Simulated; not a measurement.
Structure of amorphous Zn32O20N8 (periodic cell): The frame is taken from the quench, at a set temperature of 300 K (mean kinetic temperature of the stretch 306 K), run with the CHGNet potential and a short-range wall. O and N atoms were pushed apart under 1.9 Å during the dynamics, to hinder bonds among them. The volume is set by the preparation, not predicted. It is a model cell: composition and starting density were chosen by hand, and all elements were melted together. The stretch lasted under a few ps.

```xyz
60
Lattice="9.2228 0.0000 0.0000 0.0000 9.2228 0.0000 0.0000 0.0000 9.2228" Properties=species:S:1:pos:R:3 pbc="T T T"
Zn     0.4552     1.0988     4.7726
Zn     2.7401     4.1627     7.4773
Zn     0.1628     7.3814     2.2508
Zn     8.9393     5.5874     0.0852
Zn     2.5075     5.1604     0.8549
Zn     3.1451     0.2723     3.4068
Zn     8.0871     3.5166     5.8841
Zn     0.3059     2.7266     8.2518
Zn     4.8202     0.6733     0.2128
Zn     4.7455     8.5542     5.5915
Zn     2.2458     2.1612     0.8877
Zn     4.5851     6.8474     8.3423
Zn     6.4978     1.5392     7.4345
Zn     5.7355     2.7128     4.6936
Zn     4.7555     5.6942     4.6467
Zn     2.5374     6.6823     3.3029
Zn     0.0949     2.6317     2.4326
Zn     6.6714     6.8818     0.7259
Zn     5.2730     8.4275     2.5553
Zn     2.1080     7.2527     6.3126
Zn     4.8181     2.9822     1.9129
Zn     8.1392     0.2670     1.7024
Zn     9.0290     8.7119     7.5909
Zn     2.6523     0.8218     7.0821
Zn     8.8846     7.1449     4.6693
Zn     5.6682     4.1312     8.3653
Zn     3.2797     2.3801     4.8096
Zn     7.0801     6.5125     6.5631
Zn     2.0867     8.1973     0.3870
Zn     7.2146     0.0847     4.5850
Zn     1.5536     4.2478     4.4791
Zn     7.4715     4.7521     3.2986
O      2.8874     3.5327     2.0207
O      5.5402     4.3624     3.4745
O      7.8052     5.5309     5.1015
O      5.0198     7.9653     0.5682
O      7.6898     8.2937     6.1465
O      2.2919     2.3456     8.1600
O      6.9362     5.7594     8.3921
O      4.0011     5.0546     8.7948
O      0.9685     4.5829     8.4366
O      1.4841     6.1667     4.8815
O      3.2082     4.2481     5.5398
O      0.2040     1.7926     0.8097
O      4.9938     6.6589     6.4563
O      5.7227     2.3738     0.1242
O      6.2105     3.3387     6.4574
O      4.8866     0.4829     7.0943
O      8.4933     1.7405     6.9894
O      8.0416     8.2194     0.1955
O      3.1168     0.4803     1.4444
O      8.0111     5.8066     1.7498
N      0.0141     3.0929     4.2764
N      6.5206     0.6912     2.8996
N      9.0107     8.7725     3.5506
N      5.2696     1.5290     3.2294
N      4.1712     7.5714     3.9464
N      1.8140     6.7078     1.5849
N      2.3449     0.6986     5.0808
N      1.7225     8.3322     7.6867
```

Computed with PBE, scalar-relativistic without spin-orbit coupling (plane waves to 420 eV, PAW). Sampling: the zone centre alone; Fermi-Dirac width 0.02 eV; no spin polarisation.

### Question
What static pressure (without the ions' kinetic part) does the frame have on this sampling and cutoff?

### Answer
23.3 kbar

### Question
What forces act on the atoms?

### Answer

| atom | Fx | Fy | Fz |
|---|---|---|---|
| Zn1 | 0.19 | 0.02 | -0.28 |
| Zn2 | 0.21 | 0.03 | -0.22 |
| Zn3 | -0.39 | -0.27 | -0.67 |
| Zn4 | -0.81 | 0.22 | -0.20 |
| Zn5 | 0.36 | -1.22 | 0.07 |
| Zn6 | 0.24 | -0.39 | -0.68 |
| Zn7 | 0.17 | 0.30 | -0.39 |
| Zn8 | -0.11 | -0.08 | 0.05 |
| Zn9 | -0.24 | -0.19 | -0.40 |
| Zn10 | -0.30 | -0.91 | 0.27 |
| Zn11 | 0.14 | -0.66 | -0.16 |
| Zn12 | -0.12 | -0.15 | -1.16 |
| Zn13 | 0.19 | 0.12 | -0.07 |
| Zn14 | 0.01 | 0.54 | 0.10 |
| Zn15 | -0.21 | 0.21 | 0.52 |
| Zn16 | 0.94 | 0.74 | 0.31 |
| Zn17 | -0.43 | 0.49 | 0.77 |
| Zn18 | 0.35 | 0.59 | 0.17 |
| Zn19 | 0.04 | -0.95 | 0.15 |
| Zn20 | 0.13 | -1.08 | -0.94 |
| Zn21 | 0.16 | 0.21 | 0.38 |
| Zn22 | -0.17 | 0.51 | -0.44 |
| Zn23 | -0.75 | 0.33 | 0.59 |
| Zn24 | 0.38 | -0.65 | -0.17 |
| Zn25 | 0.01 | -0.21 | 0.48 |
| Zn26 | 0.67 | -0.12 | -0.31 |
| Zn27 | -0.39 | 0.36 | 0.82 |
| Zn28 | -1.49 | -0.46 | 1.09 |
| Zn29 | 0.49 | 0.15 | -0.23 |
| Zn30 | 0.57 | -0.52 | -0.48 |
| Zn31 | -0.48 | 0.21 | 0.26 |
| Zn32 | -0.13 | 0.13 | 0.07 |
| O33 | 0.01 | 0.67 | 0.39 |
| O34 | 0.39 | -0.08 | -0.24 |
| O35 | 0.45 | -0.28 | -0.23 |
| O36 | 0.21 | 0.09 | 0.40 |
| O37 | 0.51 | 0.23 | 0.09 |
| O38 | 0.60 | 0.02 | -0.41 |
| O39 | 0.31 | -1.10 | -0.46 |
| O40 | -0.57 | -0.29 | -0.24 |
| O41 | 0.15 | 0.09 | -0.25 |
| O42 | -0.36 | 0.76 | 0.25 |
| O43 | 0.45 | -1.02 | -0.36 |
| O44 | -0.35 | -0.04 | 0.69 |
| O45 | -0.03 | 0.18 | -0.25 |
| O46 | 0.00 | 0.25 | -0.07 |
| O47 | 0.05 | -0.15 | -0.02 |
| O48 | -0.25 | 0.27 | 0.44 |
| O49 | -0.41 | -0.42 | -0.11 |
| O50 | 1.02 | 0.62 | 0.03 |
| O51 | -0.32 | -0.40 | -0.53 |
| O52 | 0.01 | 0.04 | 0.92 |
| N53 | -0.03 | -0.22 | -0.82 |
| N54 | -0.66 | -0.05 | 1.04 |
| N55 | -0.09 | 0.18 | -0.13 |
| N56 | -0.37 | 0.45 | -0.56 |
| N57 | 0.26 | 0.48 | -0.17 |
| N58 | -0.57 | 0.48 | -0.39 |
| N59 | 0.28 | 0.90 | 0.28 |
| N60 | 0.10 | 1.03 | 1.38 |
(forces in eV/Å)
